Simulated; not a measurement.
Worked example: self-consistent single point of the (111) slab of NiSi2 (cut from a parent of space group no. 225; 9 atoms in the cell) in the unnamed code.

Method of the run: PBE (plane waves, PAW; the unnamed code).

```yaml
crystal:
  lattice:
    - [3.81397, 0.00000, 0.00000]
    - [1.90699, 3.30300, 0.00000]
    - [0.00000, 0.00000, 21.78519]
  atoms:
    - { symbol: Ni, position: [0.00000, 0.00000, 0.35705] }
    - { symbol: Ni, position: [0.33333, 0.33333, 0.50000] }
    - { symbol: Ni, position: [0.66667, 0.66667, 0.64295] }
    - { symbol: Si, position: [0.66667, 0.66667, 0.32132] }
    - { symbol: Si, position: [0.33333, 0.33333, 0.39279] }
    - { symbol: Si, position: [0.00000, 0.00000, 0.46426] }
    - { symbol: Si, position: [0.66667, 0.66667, 0.53573] }
    - { symbol: Si, position: [0.33333, 0.33333, 0.60721] }
    - { symbol: Si, position: [0.00000, 0.00000, 0.67868] }
```

Reference input (self-consistent single point, DFT, PBE, plane waves, default PAW files): basis.ecutwfc = 420 eV; kpoints.mp_grid.grid = 9 9 1; hamiltonian.xc = pbe; hamiltonian.pseudopotentials = {kind: paw} (the program's default PAW files); scf.occupations.method = gaussian; scf.occupations.width = 0.1 eV. This run's input differs from it in these lines:

Unnamed-code input:
```diff
@@ -18,3 +18,3 @@
 kpoints:
-  mp_grid: { grid: [9, 9, 1] }
+  mp_grid: { grid: [16, 16, 1] }
 hamiltonian:
```

Log, with long lists cut:

```
SCF iter   1: F=—  HF=-21335.581682 eV  |F-HF|=—  |Δ(HF+E_count)|=         —  Δρ=7.73e-3  dr2=1.86e-1  ethr=1.77e-3  ⟨swp⟩=11.2  Hψ=7865  notcnv=0
all-band conjugate gradients solve this SCF's bands
preconditioner: auto → LDOS
SCF iter   2: F=—  HF=-21335.571199 eV  |F-HF|=—  |Δ(HF+E_count)|=   1.05e-2  Δρ=5.89e-3  dr2=6.03e-2  ethr=2.39e-4  ⟨swp⟩=2.1  Hψ=2484  notcnv=0  defer=79
   [... lines left out ...]
SCF iter   6: F=—  HF=-21335.564102 eV  |F-HF|=—  |Δ(HF+E_count)|=   6.97e-5  Δρ=8.67e-5  dr2=1.42e-5  ethr=5.68e-8  ⟨swp⟩=2.8  Hψ=2902  notcnv=0  defer=76
SCF iter   7: F=—  HF=-21335.564106 eV  |F-HF|=—  |Δ(HF+E_count)|=   4.34e-6  Δρ=3.82e-5  dr2=2.87e-6  ethr=1.82e-8  ⟨swp⟩=2.3  Hψ=2237  notcnv=0  defer=76
SCF iter   8: F=—  HF=-21335.564106 eV  |F-HF|=—  |Δ(HF+E_count)|=   5.02e-8  Δρ=9.10e-6  dr2=1.54e-7  ethr=3.68e-9  ⟨swp⟩=2.0  Hψ=1924  notcnv=0  defer=76
SCF iter   9: F=-21335.564106 eV  HF=-21335.564106 eV  |F-HF|=1.20e-8  |Δ(HF+E_count)|=   2.94e-7  Δρ=2.99e-6  dr2=1.97e-8  ethr=1.28e-10  ⟨swp⟩=14.6  Hψ=7135  notcnv=0
SCF 1 converged in 9 iterations: F = -21335.564106 eV  dr2 = 1.97e-8
Free energy (F): -21335.564106 eV
Internal energy: -21335.543289 eV  (E = F + TS)
E sigma→0 (E₀):  -21335.553698 eV
Entropy (-TS):   -0.020817 eV (-2.313 meV/atom)
Fermi energy:    3.120989 eV
--- Forces (eV/Å), atoms counted from 1 ---
  atom   1  Ni    -0.00000000    -0.00000000     0.02000668
  atom   2  Ni     0.00000000    -0.00000000     0.00000000
  atom   3  Ni     0.00000000     0.00000000    -0.02000668
  atom   4  Si    -0.00000000    -0.00000000     0.49371740
  atom   5  Si    -0.00000000    -0.00000000    -0.65605603
  atom   6  Si     0.00000000     0.00000000    -0.33274094
  atom   7  Si    -0.00000000     0.00000000     0.33274094
  atom   8  Si     0.00000000     0.00000000     0.65605603
  atom   9  Si     0.00000000     0.00000000    -0.49371740
--- Stress (GPa, compression-positive) ---
       -0.514936      -0.000000      -0.000000
       -0.000000      -0.514936      -0.000000
       -0.000000      -0.000000      -0.225054
  P = ⅓ Tr σ = -0.4183 GPa (-4.183 kbar)
  The stress holds the Pulay correction. Without it, at fixed plane waves, as pw.x and ABINIT print it: P = -0.4376 GPa
```

The run converged in 9 iterations. Against the reference run the free energy is nearly the same (within 1 meV/atom) and the largest force goes from 0.610 to 0.656 eV/Å.

The starting cell has typed, rounded lattice constants, without a prior relaxation at this level. The slab is cut from that crystal, and its faces are unrelaxed. Its lattice was rescaled by up to half a per cent. Spin polarisation is off.
